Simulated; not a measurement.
**BP, response to strain**

Start from BP in the zinc blende structure (space group F-43m, No. 216).

```yaml
crystal:
  lattice:
    - [0.00000, 2.27414, 2.27414]
    - [2.27414, 0.00000, 2.27414]
    - [2.27414, 2.27414, 0.00000]
  atoms:
    - { symbol: P, position: [0.75000, 0.75000, 0.75000] }
    - { symbol: B, position: [0.00000, 0.00000, 0.00000] }
```

Cartesian axes are those of the cell as printed.

Strains are applied to the cell and any free atomic positions relax; under biaxial strain the out-of-plane vector relaxes too; under stress the whole cell relaxes.

The values are results of Kohn–Sham DFT with the PBE functional, run with PAW and 420 eV plane waves, no spin-orbit coupling, earlier PAW set, not measurements.

Notes on the quantities. pressure: mean of the normal stresses, compression positive.

| case | gap character | pressure | electron mass | band gap |
|---|---|---|---|---|
| base | indirect, Γ → Γ–X (83 % along) | 0.0 kbar | 1.3 mₑ along k, 0.23 mₑ across (off the special points) | 1.25 eV |
| biaxial strain +1.63 %, plane normal [001], relaxed out of plane | indirect, Γ → k = (0, 0, 0.417) in the run's primitive reciprocal basis | -39.1 kbar | 1.2 mₑ along k, 0.23 mₑ across (off the special points) | 0.94 eV |
| isotropic strain −3.43 % | – | 206.7 kbar | 1.5 mₑ along k, 0.22 mₑ across (off the special points) | 1.09 eV |
| isotropic strain +0.54 % | indirect, Γ → Γ–X (83 % along) | -25.4 kbar | 1.3 mₑ along k, 0.23 mₑ across (off the special points) | 1.27 eV |
| isotropic strain +0.93 % | indirect, Γ → Γ–X (83 % along) | -42.7 kbar | 1.3 mₑ along k, 0.23 mₑ across (off the special points) | 1.29 eV |
| uniaxial strain ε_yy = +0.31 % | indirect, Γ → k = (0, 0.417, 0.417) in the run's primitive reciprocal basis | -5.0 kbar | 1.3 mₑ along k, 0.23 mₑ across (off the special points) | 1.23 eV |
| tensor shear ε_xy = −1.08 % | indirect, Γ → k = (0.417, 0.417, 0) in the run's primitive reciprocal basis | 0.6 kbar | – | 1.11 eV |
| uniaxial stress, 1 GPa tension along z | indirect, Γ → k = (0, 0.417, 0.417) in the run's primitive reciprocal basis | – | 1.3 mₑ along k, 0.23 mₑ across (off the special points) | 1.22 eV |
| uniaxial stress, 0.5 GPa compression along z | indirect, Γ → k = (0.417, 0.417, 0) in the run's primitive reciprocal basis | – | 1.3 mₑ along k, 0.23 mₑ across (off the special points) | 1.22 eV |
| tensor shear ε_xy = +2.85 % | indirect, Γ → X | 3.9 kbar | – | 0.65 eV |

Effective masses come from finite differences of ±0.01 Å⁻¹. Along k means along the line from Γ to the band edge. Stability under load was not tested beyond the relaxation. k-point labels follow each cell's own Brillouin zone.
